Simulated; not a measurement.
A 97-atom cell of H interstitial started on C in 4H silicon carbide, charge +1, off equilibrium (a step of a relaxation). Computed with PBE, PAW (plane waves to 420 eV). 2×2×2 shifted k-points, no spin polarisation. The relaxation began from host sites, with small random moves. Other starts of this defect can end lower.

```
97
Lattice="9.282 0.000 0.000 0.000 10.718 0.000 0.000 0.000 10.129" Properties=species:S:1:pos:R:3 pbc="T T T"
Si     0.008    -0.047     5.100
Si    -0.001     0.000    10.119
Si     0.046     1.753     2.511
Si    -0.046     3.549     7.626
Si     1.535     0.928     7.644
Si     1.507     2.721     5.047
Si     1.556     2.678    10.130
Si     1.553     4.467     2.524
C     -0.008     0.003     1.895
C     -0.040     0.028     6.927
C     -0.021     1.812     4.486
C     -0.006     3.567     9.504
C      1.544     0.888     9.494
C      1.554     2.685     1.899
C      1.534     2.625     6.941
C      1.550     4.465     4.496
Si     0.054     5.336     5.050
Si     0.001     5.362    10.136
Si     0.002     7.146     2.540
Si    -0.007     8.929     7.592
Si     1.540     6.258     7.596
Si     1.542     8.031     5.065
Si     1.549     8.030    10.128
Si     1.546     9.834     2.533
C     -0.002     5.355     1.889
C      0.054     5.377     6.980
C      0.000     7.137     4.433
C     -0.007     8.938     9.500
C      1.545     6.260     9.496
C      1.550     8.047     1.895
C      1.539     8.036     6.965
C      1.601     9.808     4.417
Si     3.146    -0.028     5.076
Si     3.102     0.004    10.130
Si     3.085     1.785     2.531
Si     3.085     3.571     7.598
Si     4.641     0.887     7.602
Si     4.633     2.682     5.063
Si     4.633     2.675    10.127
Si     4.634     4.460     2.531
C      3.096     0.006     1.903
C      3.098    -0.057     6.943
C      3.125     1.744     4.407
C      3.095     3.565     9.496
C      4.646     0.896     9.508
C      4.641     2.679     1.906
C      4.637     2.687     6.959
C      4.633     4.461     4.436
Si     3.090     5.363     5.070
Si     3.097     5.351    10.129
Si     3.102     7.149     2.534
Si     3.100     8.937     7.600
Si     4.634     6.254     7.601
Si     4.649     8.035     5.064
Si     4.634     8.041    10.133
Si     4.638     9.834     2.533
C      3.087     5.364     1.894
C      3.092     5.364     6.954
C      3.094     7.138     4.432
C      3.090     8.932     9.509
C      4.646     6.256     9.507
C      4.638     8.042     1.889
C      4.636     8.045     6.957
C      4.649     9.828     4.440
Si     6.160     0.022     5.112
Si     6.189    -0.009    10.125
Si     6.182     1.792     2.527
Si     6.193     3.580     7.594
Si     7.758     0.856     7.555
Si     7.749     2.630     5.032
Si     7.730     2.677    10.121
Si     7.736     4.462     2.539
C      6.193    -0.007     1.895
C      6.247    -0.002     6.953
C      6.165     1.807     4.385
C      6.179     3.572     9.500
C      7.735     0.899     9.507
C      7.742     2.674     1.897
C      7.688     2.655     6.934
C      7.782     4.482     4.470
Si     6.192     5.352     5.067
Si     6.191     5.361    10.136
Si     6.185     7.149     2.524
Si     6.185     8.925     7.601
Si     7.727     6.253     7.594
Si     7.732     8.040     5.055
Si     7.741     8.037    10.135
Si     7.730     9.823     2.525
C      6.194     5.359     1.904
C      6.196     5.359     6.965
C      6.188     7.154     4.436
C      6.192     8.924     9.501
C      7.737     6.244     9.498
C      7.742     8.044     1.900
C      7.741     8.037     6.969
C      7.678     9.836     4.420
H     -0.009     1.798     5.448
```

Task: Which atoms (counted from 1) feel the largest forces, and how much energy is released by the end of this relaxation?

Result: 
```json
[
 {"atom": "H97", "Fx": "0.36", "Fy": "-0.49", "Fz": "7.11", "size (eV/Å)": "7.14"},
 {"atom": "C11", "Fx": "0.70", "Fy": "-1.03", "Fz": "-6.96", "size (eV/Å)": "7.08"},
 {"atom": "Si70", "Fx": "-4.00", "Fy": "3.04", "Fz": "0.16", "size (eV/Å)": "5.03"},
 {"atom": "Si6", "Fx": "3.85", "Fy": "0.03", "Fz": "0.34", "size (eV/Å)": "3.87"},
 {"atom": "Si1", "Fx": "-0.02", "Fy": "-2.47", "Fz": "-1.53", "size (eV/Å)": "2.91"},
 {"atom": "Si69", "Fx": "-1.02", "Fy": "1.08", "Fz": "1.49", "size (eV/Å)": "2.10"}
]
```
Relaxation lowers the energy by 2.11 eV.
